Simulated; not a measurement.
Data:

Host crystal: beta Ga2O3, with a band gap (PBE, scalar-relativistic without spin-orbit coupling).

End structure of F on the 1x1 (100) surface of beta Ga2O3 (cut with top plane Ga + 2 O), one in a 1x1 cell, started at the site 'top Ga':

```xyz
21
Lattice="3.0834 0.0000 0.0000 0.0000 5.8773 0.0000 0.0000 0.0000 29.5000" Properties=species:S:1:pos:R:3 pbc="T T T"
O      1.5417     4.2007     9.6584
O      1.5417     1.6669     9.6759
Ga     0.0000     2.9364     9.9449
Ga     1.5417    -0.0091    10.5482
O      0.0000     5.8561    11.6180
O      0.0000     2.9586    11.8676
Ga     1.5417     2.9242    12.8953
Ga     0.0000     0.0596    13.6007
O      1.5417     1.2818    13.7452
O      1.5417     4.5595    13.8238
O      0.0000     5.7424    15.6803
O      0.0000     3.1046    15.7701
Ga     1.5417     4.3447    15.8659
Ga     0.0000     1.4770    16.6890
O      1.5417     1.4512    17.7374
O      1.5417     4.4558    17.8116
Ga     0.0000     4.4295    18.8716
Ga     1.5417     1.4959    19.8615
O      0.0000     2.7786    19.7051
O      0.0000     0.1983    19.7269
F      1.5417     1.4809    21.6843
```

Model: 21-atom slab, 10.2 Å thick at the start under the adsorbate (thin: gaps and levels are the slab's own), 6x4x1 mesh, Fermi-Dirac 0.01 eV, dipole correction, 10 atoms held, the rest relaxed; start symmetry kept, larger cells not searched; spin-polarised, ending with about 1.0 μB a cell, a value that depends on the mesh; orders that need a larger cell were not tried, no spin-orbit, no U, no dispersion correction. The slab shows no gap over 0.04 eV on its mesh. At the end it is bonded to Ga. In PBE this state lies 0.08 eV over the lowest of the starts that converged ('hollow Ga-O-O over Ga at depth 3.2 Å').

A negative adsorption energy means that the adsorbate is more stable on the surface than in its reference.

Task: What is the computed work function of the top face (PBE)?

Result: 9.90 eV

Task: What is the computed adsorption energy against ½ F2(g) (PBE)?

Result: -0.31 eV

Task: Give the change of the step from the bottom to the top vacuum level, against the clean slab at the level PBE.

Result: 3.00 eV
